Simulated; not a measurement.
# A computed series for AgBr: response to strain

The parent structure is AgBr in the rock salt structure (space group Fm-3m, No. 225).

```yaml
crystal:
  lattice:
    - [0.00000, 2.89239, 2.89239]
    - [2.89239, 0.00000, 2.89239]
    - [2.89239, 2.89239, 0.00000]
  atoms:
    - { symbol: Br, position: [0.00000, 0.00000, 0.00000] }
    - { symbol: Ag, position: [0.50000, 0.50000, 0.50000] }
```

Cartesian axes are those of the cell as printed.

Strains are applied to the cell and any free atomic positions relax; under biaxial strain the out-of-plane vector relaxes too.

All numbers come from r2SCAN (plane waves to 500 eV, PAW, scalar-relativistic without spin-orbit coupling).

Notes on the quantities. energy relative to the base: free energy F; pressure: mean of the normal stresses, compression positive.

| variant | gap character | electron mass | energy relative to the base | pressure |
|---|---|---|---|---|
| base | indirect, L → Γ | 0.22 mₑ (at Γ) | 0 meV/atom | 0.0 kbar |
| biaxial strain −3.01 %, plane normal [001], relaxed out of plane | indirect, N → Γ | 0.24 mₑ out of plane, 0.21 mₑ in plane (at Γ) | +11 meV/atom | 17.3 kbar |
| biaxial strain −0.36 %, plane normal [001], relaxed out of plane | indirect, N → Γ | 0.22 mₑ (at Γ) | +0.1 meV/atom | 1.6 kbar |
| biaxial strain −1.88 %, plane normal [110], relaxed out of plane | indirect, S → Γ | – | +2.4 meV/atom | 5.8 kbar |
| isotropic strain −0.36 % | indirect, L → Γ | 0.22 mₑ (at Γ) | (withheld) | (withheld) |
| isotropic strain +1.50 % | indirect, L → Γ | 0.22 mₑ (at Γ) | +6.5 meV/atom | -18.1 kbar |
| isotropic strain +2.89 % | indirect, L → Γ | 0.22 mₑ (at Γ) | +23 meV/atom | -31.0 kbar |
| uniaxial strain ε_yy = +1.39 % | indirect, N → Γ | 0.22 mₑ (at Γ) | +0.9 meV/atom | -5.9 kbar |
| tensor shear ε_xz = −1.00 % | indirect, R → Γ | 0.22 mₑ (at Γ) | +0.2 meV/atom | 0.0 kbar |
| tensor shear ε_xy = −0.71 % | indirect, R → Γ | 0.22 mₑ (at Γ) | +0.1 meV/atom | 0.0 kbar |

Some entries are withheld; estimate them.


- isotropic strain −0.36 %, energy relative to the base: +0.4 meV/atom
- isotropic strain −0.36 %, pressure: 5.0 kbar

Effective masses come from finite differences of ±0.01 Å⁻¹. Stability against distortions was not tested. k-point labels follow each cell's own Brillouin zone.

The program is a first-principles code.
